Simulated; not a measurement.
A 96-atom cell of N on the O site in monoclinic HfO2, charge 0, off equilibrium (a step of a relaxation). Level of theory: PBE, PAW (plane waves to 420 eV). 2×2×2 shifted k-points, spin-polarised from a moment of 1 μB. The relaxation began from the geometry relaxed at the charge before, with small random moves.

```
96
Lattice="10.323 0.000 0.003 0.000 10.424 0.000 -1.800 0.000 10.552" Properties=species:S:1:pos:R:3 pbc="T T T"
Hf     1.235     0.227     1.093
Hf     0.786     2.381     3.746
Hf     3.459     2.828     1.553
Hf     3.002     4.978     4.151
O     -0.425     0.899     4.492
O      0.015     1.705     1.810
N      1.460     3.864     5.193
O      1.874     3.951     2.495
O      2.370     1.257     2.753
O      2.824     1.336     0.115
O      4.237     3.500     3.432
O      4.691     4.306     0.811
Hf     0.330     0.230     6.388
Hf    -0.108     2.386     9.019
Hf     2.544     2.820     6.822
Hf     2.129     4.984     9.486
O     -1.320     0.888     9.747
O     -0.873     1.720     7.125
O      0.530     3.874    10.446
O      0.988     3.950     7.826
O      1.473     1.260     8.037
O      1.933     1.307     5.412
O      3.337     3.523     8.721
O      3.812     4.279     6.073
Hf     1.231     5.441     1.097
Hf     0.783     7.602     3.752
Hf     3.467     8.044     1.539
Hf     3.011    10.203     4.188
O     -0.414     6.104     4.446
O      0.039     6.945     1.833
O      1.422     9.095     5.156
O      1.888     9.167     2.512
O      2.356     6.489     2.756
O      2.818     6.551     0.132
O      4.223     8.718     3.434
O      4.681     9.522     0.803
Hf     0.353     5.391     6.350
Hf    -0.108     7.580     8.991
Hf     2.549     8.026     6.814
Hf     2.122    10.185     9.461
O     -1.314     6.095     9.741
O     -0.875     6.941     7.108
O      0.543     9.072    10.431
O      0.988     9.165     7.801
O      1.474     6.440     8.045
O      1.927     6.579     5.395
O      3.328     8.708     8.716
O      3.774     9.506     6.072
Hf     6.393     0.222     1.103
Hf     5.955     2.373     3.743
Hf     8.636     2.827     1.541
Hf     8.176     5.007     4.171
O      4.741     0.894     4.476
O      5.186     1.701     1.847
O      6.619     3.879     5.145
O      7.050     3.950     2.531
O      7.534     1.263     2.763
O      7.978     1.334     0.128
O      9.396     3.494     3.443
O      9.830     4.327     0.812
Hf     5.490     0.213     6.378
Hf     5.039     2.379     9.010
Hf     7.723     2.829     6.824
Hf     7.282     4.988     9.457
O      3.833     0.896     9.757
O      4.304     1.691     7.125
O      5.694     3.874    10.425
O      6.152     3.942     7.796
O      6.629     1.266     8.039
O      7.079     1.345     5.410
O      8.491     3.494     8.723
O      8.932     4.330     6.087
Hf     6.404     5.434     1.107
Hf     5.936     7.598     3.735
Hf     8.635     8.045     1.539
Hf     8.177    10.202     4.188
O      4.745     6.117     4.487
O      5.184     6.917     1.843
O      6.596     9.076     5.146
O      7.055     9.162     2.514
O      7.530     6.487     2.768
O      7.986     6.552     0.127
O      9.386     8.725     3.445
O      9.835     9.538     0.804
Hf     5.474     5.432     6.375
Hf     5.050     7.596     9.017
Hf     7.742     8.036     6.817
Hf     7.286    10.201     9.450
O      3.848     6.109     9.766
O      4.277     6.915     7.129
O      5.705     9.083    10.432
O      6.144     9.159     7.797
O      6.624     6.471     8.040
O      7.090     6.536     5.397
O      8.489     8.707     8.719
O      8.933     9.529     6.079
```

Question: Which atoms (counted from 1) feel the largest forces, and how much energy is released by the end of this relaxation?

Answer: 
| atom | Fx | Fy | Fz | size (eV/Å) |
|---|---|---|---|---|
| N7 | -0.17 | 0.42 | -0.64 | 0.79 |
| Hf15 | 0.43 | -0.37 | 0.53 | 0.78 |
| O24 | -0.68 | -0.31 | -0.10 | 0.75 |
| Hf37 | -0.16 | 0.46 | 0.57 | 0.75 |
| Hf85 | 0.45 | 0.38 | -0.02 | 0.59 |
Relaxation lowers the energy by 0.22 eV.
